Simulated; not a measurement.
Start from ZnSnP$_{2}$ in the chalcopyrite structure (space group I-42d, No. 122; a = 5.702 Å, c = 11.436 Å).

(Cell as relaxed with PBE.)

Levels (PAW, earlier PAW set): PBE (420 eV, without spin-orbit coupling); PBEsol (420 eV, spin-orbit coupling left out).

Each level relaxes its own structure.

```csv
quantity,PBE,PBEsol
volume per atom,23.24 Å³,?
lattice parameter a,5.702 Å,?
lattice parameter c,11.436 Å,?
band gap,0.68 eV,?
gap character,direct at Γ,?
electron mass,"0.061 mₑ along c, 0.058 mₑ across",?
```

Task: Given the PBE results, estimate those of PBEsol.

Result: 
- volume per atom, PBEsol: 22.29 Å³
- lattice parameter a, PBEsol: 5.622 Å
- lattice parameter c, PBEsol: 11.282 Å
- band gap, PBEsol: 0.79 eV
- gap character, PBEsol: direct at Γ
- electron mass, PBEsol: 0.070 mₑ along c, 0.065 mₑ across

PBE's volume per atom lies 0.957 Å³ above PBEsol's (4.3 %); PBE's lattice parameter a lies 0.0806 Å above PBEsol's (1.4 %); PBE's lattice parameter c lies 0.154 Å above PBEsol's (1.4 %); PBE's band gap lies 0.11 eV below PBEsol's; the two agree on the gap character. Neither level is exact; PBEsol is the comparison here, not a measurement.

Masses are band curvatures over ±0.01 Å⁻¹ around the edge. Stability against distortions was not tested.
